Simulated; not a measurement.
A periodic model of molten As$_{22}$Te$_{33}$: The frame is taken from the liquid, at a set temperature of 900 K (mean kinetic temperature of the stretch 901 K), run with the CHGNet potential and a short-range wall. The volume is set by the preparation, not predicted. It is a model cell: composition and starting density were chosen by hand, and all elements were melted together. Levels lie close to the Fermi energy in this frame, and no moments were tried. The stretch lasted under a few ps.

```
As2Te3
1.0
   12.27371     0.00000     0.00000
    0.00000    12.27371     0.00000
    0.00000     0.00000    12.27371
As Te
22 33
Direct
  0.26634   0.45649   0.60753
  0.42230   0.54259   0.54534
  0.66326   0.48779   0.76256
  0.29045   0.03471   0.62762
  0.53792   0.14686   0.82114
  0.51171   0.71216   0.94287
  0.49654   0.60394   0.72525
  0.35578   0.48528   0.78337
  0.05116   0.00810   0.62118
  0.84423   0.02658   0.98154
  0.61018   0.77063   0.12190
  0.11135   0.79949   0.39448
  0.65600   0.21896   0.99110
  0.16793   0.38711   0.39791
  0.04077   0.01626   0.43670
  0.91615   0.18965   0.85120
  0.66134   0.87956   0.42888
  0.07927   0.60739   0.80427
  0.02117   0.35728   0.98958
  0.45831   0.88999   0.17856
  0.03435   0.03831   0.01918
  0.25826   0.38333   0.95879
  0.62328   0.66458   0.33776
  0.58160   0.24657   0.20908
  0.67592   0.04686   0.15940
  0.30284   0.23520   0.74423
  0.84967   0.26897   0.12426
  0.98837   0.69053   0.61644
  0.17899   0.60577   0.45768
  0.15773   0.87005   0.08419
  0.94412   0.45529   0.22769
  0.35336   0.05135   0.87937
  0.37398   0.12177   0.17875
  0.01927   0.58870   0.01911
  0.29968   0.75177   0.91593
  0.58175   0.08723   0.42106
  0.40614   0.52748   0.01094
  0.90865   0.46863   0.54031
  0.56674   0.97302   0.70150
  0.04306   0.24432   0.48066
  0.66303   0.49473   0.97235
  0.73693   0.69630   0.86788
  0.67762   0.67748   0.54757
  0.88829   0.85228   0.39455
  0.94858   0.40044   0.75362
  0.87038   0.03139   0.69329
  0.12321   0.94816   0.84379
  0.85586   0.80283   0.03638
  0.38826   0.37811   0.37979
  0.74961   0.26313   0.47414
  0.55043   0.31523   0.57778
  0.20614   0.35386   0.17162
  0.44968   0.91916   0.50065
  0.23599   0.12081   0.42450
  0.31217   0.78299   0.26482
```

Calculation: PBE, scalar-relativistic without spin-orbit coupling, PAW (unnamed code default set, large-core Te) (plane waves to 420 eV). Sampling: one k-point at (1/4, 1/4, 1/4); Fermi-Dirac width 0.1 eV; no spin polarisation. One k-point is coarse where levels lie close to the Fermi energy, as here: forces can move by some tenths of an eV/Å on a denser mesh.

### Question
What static pressure (without the ions' kinetic part) does the frame have on this sampling and cutoff?

### Answer
1.88 GPa

### Question
List the forces that the calculation returns.

### Answer

| atom | Fx | Fy | Fz |
|---|---|---|---|
| As1 | -1.45 | -0.96 | 0.87 |
| As2 | 1.33 | 0.44 | -1.28 |
| As3 | -0.23 | -0.02 | -0.86 |
| As4 | -0.32 | 0.78 | -0.12 |
| As5 | 0.58 | 0.46 | -0.03 |
| As6 | 0.46 | 0.26 | 0.25 |
| As7 | 0.98 | 0.73 | 0.19 |
| As8 | -0.87 | -0.25 | 0.83 |
| As9 | 2.04 | -0.46 | 1.22 |
| As10 | -0.79 | -0.43 | -0.08 |
| As11 | -0.28 | 0.09 | -0.32 |
| As12 | 0.00 | 0.75 | -0.26 |
| As13 | 0.17 | 0.23 | -0.14 |
| As14 | 0.48 | 1.10 | -1.05 |
| As15 | -0.62 | -0.88 | -2.37 |
| As16 | -0.16 | -0.20 | -0.15 |
| As17 | 0.30 | -0.74 | -0.19 |
| As18 | -0.02 | -0.43 | -0.49 |
| As19 | 0.25 | 0.25 | -0.15 |
| As20 | 0.93 | 1.37 | -0.58 |
| As21 | 0.34 | 1.39 | -0.04 |
| As22 | -0.78 | -0.17 | -0.38 |
| Te23 | -0.33 | 0.02 | -1.01 |
| Te24 | -0.90 | 0.50 | -0.12 |
| Te25 | 0.61 | -0.70 | -0.50 |
| Te26 | 0.06 | -0.27 | -0.40 |
| Te27 | 0.29 | 0.22 | 0.11 |
| Te28 | -0.10 | 0.12 | 0.90 |
| Te29 | 0.04 | 0.45 | -0.03 |
| Te30 | 0.34 | -0.69 | 0.34 |
| Te31 | 0.03 | 0.11 | 0.37 |
| Te32 | -0.32 | -0.45 | 0.54 |
| Te33 | -0.05 | 0.30 | -0.24 |
| Te34 | -0.24 | -0.38 | -0.09 |
| Te35 | -0.74 | 0.27 | -0.15 |
| Te36 | 0.29 | 0.76 | -0.11 |
| Te37 | 0.28 | 0.12 | 0.56 |
| Te38 | -0.44 | 0.13 | -0.76 |
| Te39 | 0.78 | -0.15 | 0.78 |
| Te40 | -0.87 | -0.28 | 0.87 |
| Te41 | 0.47 | -0.80 | 0.50 |
| Te42 | 0.46 | 0.02 | -0.50 |
| Te43 | 0.54 | -0.05 | 1.31 |
| Te44 | -0.17 | -0.33 | -0.30 |
| Te45 | 0.39 | 0.02 | 0.91 |
| Te46 | -2.09 | 0.59 | 0.82 |
| Te47 | -0.26 | -0.37 | 0.32 |
| Te48 | 0.06 | 0.04 | 0.16 |
| Te49 | 0.30 | -0.56 | -0.49 |
| Te50 | -0.06 | 0.34 | 0.23 |
| Te51 | 0.28 | 0.21 | 0.07 |
| Te52 | 0.16 | -0.77 | 0.30 |
| Te53 | -1.22 | -0.59 | -0.02 |
| Te54 | 1.25 | -0.22 | 0.12 |
| Te55 | -1.17 | -0.91 | 0.64 |
(forces in eV/Å)
